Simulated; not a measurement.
Pressure series in KTaO3

The parent structure is KTaO3 in the cubic perovskite structure (space group Pm-3m, No. 221; a = 4.024 Å).

Cell and atoms are relaxed at each pressure.

Calculations: PBE (PAW, without spin-orbit coupling).

```csv
pressure (GPa),band gap (eV)
-2,2.14
-1,?
0,2.16
0.3,2.16
0.7,2.17
1.5,2.18
5,2.22
7.5,2.24
10,2.27
```

Fit E_g = E₀ + αP + βP² to the rows shown and predict the withheld row.

Least squares on the printed values gives E₀ = 2.16 eV, α = 11.4 meV/GPa, β = -0.056 meV/GPa² (largest residual 0.00 eV); this predicts 2.15 eV, and the run gives 2.15 eV, in agreement. The curvature β is not resolved: a straight line also fits these gaps within their rounding.

With Ta present, leaving out spin-orbit coupling can change the band edges. Load acts through the strain it causes; cell and atoms are relaxed under it. Stability against distortions was not tested. Competing high-pressure phases were not computed.
